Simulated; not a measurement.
Related cells compared by their work function (top / bottom face where they differ).

Cell A: a slab of composition Au8 built on Au (fcc, Fm-3m) (111), with 4 atoms on that crystal's sites, 8 atoms, hexagonal cell of 2.90 Å (7.3 Å²), symmetry P-3m1 within 0.02 Å, 28.5 Å thick under 16 Å of vacuum, in-plane vectors held at the crystal's; planes from bottom to top: Au × 8, in two parts with no bond between them, 14.1 Å apart at the widest; spin state with PBE: run without spin, k-point mesh 18×18×1.
```yaml
crystal:
  lattice:
    - [2.90108, 0.00000, 0.00000]
    - [-1.45054, 2.51241, 0.00000]
    - [0.00000, 0.00000, 44.38750]
  atoms:
    - { symbol: Au, position: [0.00000, 0.00000, 0.17921] }
    - { symbol: Au, position: [0.33333, 0.66667, 0.23368] }
    - { symbol: Au, position: [0.66667, 0.33333, 0.28694] }
    - { symbol: Au, position: [0.00000, 0.00000, 0.34142] }
    - { symbol: Au, position: [0.33333, 0.66667, 0.65858] }
    - { symbol: Au, position: [0.66667, 0.33333, 0.71306] }
    - { symbol: Au, position: [0.00000, 0.00000, 0.76632] }
    - { symbol: Au, position: [0.33333, 0.66667, 0.82079] }
```

Cell B: a slab of Ru (hcp, P6₃/mmc) cut along (0001), 8 atoms, hexagonal cell of 2.70 Å (6.3 Å²), symmetry P-3m1 within 0.02 Å, 14.8 Å thick under 16 Å of vacuum, in-plane vectors held at the crystal's; planes from bottom to top: Ru × 8; all atoms within 0.5 Å of the crystal's sites, in a cell too small to show a reconstruction; spin state with PBE: run without spin, k-point mesh 19×19×1.
```yaml
crystal:
  lattice:
    - [2.69947, 0.00000, 0.00000]
    - [-1.34974, 2.33781, 0.00000]
    - [0.00000, 0.00000, 30.94445]
  atoms:
    - { symbol: Ru, position: [0.00000, 0.00000, 0.26065] }
    - { symbol: Ru, position: [0.33333, 0.66667, 0.32738] }
    - { symbol: Ru, position: [0.00000, 0.00000, 0.39647] }
    - { symbol: Ru, position: [0.33333, 0.66667, 0.46557] }
    - { symbol: Ru, position: [0.00000, 0.00000, 0.53443] }
    - { symbol: Ru, position: [0.33333, 0.66667, 0.60353] }
    - { symbol: Ru, position: [0.00000, 0.00000, 0.67262] }
    - { symbol: Ru, position: [0.33333, 0.66667, 0.73935] }
```

Cell C: a slab of composition Ru8 built on Ru (hcp, P6₃/mmc) (0001), with 4 atoms on that crystal's sites, 8 atoms, hexagonal cell of 2.70 Å (6.3 Å²), symmetry P-3m1 within 0.02 Å, 26.7 Å thick under 16 Å of vacuum, in-plane vectors held at the crystal's; planes from bottom to top: Ru × 8, in two parts with no bond between them, 14.1 Å apart at the widest; spin state with PBE: run without spin, k-point mesh 19×19×1.
```xyz
8
Lattice="2.6995 0.0000 0.0000 -1.3497 2.3378 0.0000 0.0000 0.0000 42.8326" Properties=species:S:1:pos:R:3 pbc="T T T"
Ru     0.0000     0.0000     8.0613
Ru     0.0000     1.5585    10.1323
Ru     0.0000     0.0000    12.2778
Ru     0.0000     1.5585    14.3489
Ru     0.0000     0.0000    28.4838
Ru     0.0000     1.5585    30.5549
Ru     0.0000     0.0000    32.7003
Ru     0.0000     1.5585    34.7714
```

Computed with an electronic-structure code (plane waves, PAW), its PAW set soft_1, cutoff 420 eV, 500 eV for r2SCAN. The structures are at rest with PBE+D3(BJ), within the held lattices; other levels are single points on them. Neutral cells; Fermi-Dirac smearing of at most 0.10 eV in the solids, energies taken to zero width. The lattices are those relaxed with PBE+D3(BJ) or held as stated, so at other levels the solids can be strained, which adds to the spread. The structures are the rest points that the relaxations reached, not proven lowest. Spin-orbit coupling is left out. No correction for cell size. A dispersion term ran beside these levels; it doesn't touch the electrons. Vacuum level less Fermi level; the slabs are metallic.

Problem. What does PBE give for the work function (top / bottom face where they differ) of each cell (eV)?

Solution. 
```
cell   PBE
----  ----
A     5.23
B     5.01
C     5.02
```

With PBE the value is highest for A. B and C, which expose the same Ru face, agree within 0.01 eV, too close to rank.

Problem. How do the other levels compare?

Solution. 
```
cell  r2SCAN
----  ------
A       5.26
B       5.02
C       5.03
```

With r2SCAN the value is again highest for A, and B and C are again too close to rank.

The program is an electronic-structure code.
